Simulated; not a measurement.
Start of a relaxation of alpha-tellurene on alpha-tellurene on alpha-tellurene on alpha-tellurene:

```yaml
crystal:
  lattice:
    - [4.15842, 0.00000, 0.00000]
    - [-2.07921, 3.60130, 0.00000]
    - [0.00000, 0.00000, 42.00700]
  atoms:
    - { symbol: Te, position: [0.66667, 0.33333, 0.21425] }
    - { symbol: Te, position: [0.00000, 0.00000, 0.25801] }
    - { symbol: Te, position: [0.33333, 0.66667, 0.30178] }
    - { symbol: Te, position: [0.00000, 0.00000, 0.37558] }
    - { symbol: Te, position: [0.33333, 0.66667, 0.41934] }
    - { symbol: Te, position: [0.66667, 0.33333, 0.46310] }
    - { symbol: Te, position: [0.33333, 0.66667, 0.53690] }
    - { symbol: Te, position: [0.66667, 0.33333, 0.58067] }
    - { symbol: Te, position: [0.00000, 0.00000, 0.62443] }
    - { symbol: Te, position: [0.66667, 0.33333, 0.69823] }
    - { symbol: Te, position: [0.00000, 0.00000, 0.74199] }
    - { symbol: Te, position: [0.33333, 0.66667, 0.78575] }
```

These are PBE+D3(BJ) (plane waves to 420 eV, PAW) values and carry that method's errors. No spin–orbit coupling. Its k-point mesh 9×9×1, Fermi–Dirac width 0.01 eV. A dipole correction is on.

Held fixed: the whole cell; free forces relaxed under 0.012 eV/Å.

Task: What does it relax into, and how much energy is released?

Result: The energy falls by 0.068 eV, and the end has space group P-3m1, which the start had and the run cannot lower; the largest move of an atom within the cell is 0.427 Å (Te10).

```yaml
crystal:
  lattice:
    - [4.15842, 0.00000, 0.00000]
    - [-2.07921, 3.60130, 0.00000]
    - [0.00000, 0.00000, 42.00700]
  atoms:
    - { symbol: Te, position: [0.66667, 0.33333, 0.22404] }
    - { symbol: Te, position: [0.00000, 0.00000, 0.26779] }
    - { symbol: Te, position: [0.33333, 0.66667, 0.31194] }
    - { symbol: Te, position: [0.00000, 0.00000, 0.37848] }
    - { symbol: Te, position: [0.33333, 0.66667, 0.42280] }
    - { symbol: Te, position: [0.66667, 0.33333, 0.46719] }
    - { symbol: Te, position: [0.33333, 0.66667, 0.53282] }
    - { symbol: Te, position: [0.66667, 0.33333, 0.57721] }
    - { symbol: Te, position: [0.00000, 0.00000, 0.62153] }
    - { symbol: Te, position: [0.66667, 0.33333, 0.68807] }
    - { symbol: Te, position: [0.00000, 0.00000, 0.73222] }
    - { symbol: Te, position: [0.33333, 0.66667, 0.77596] }
```
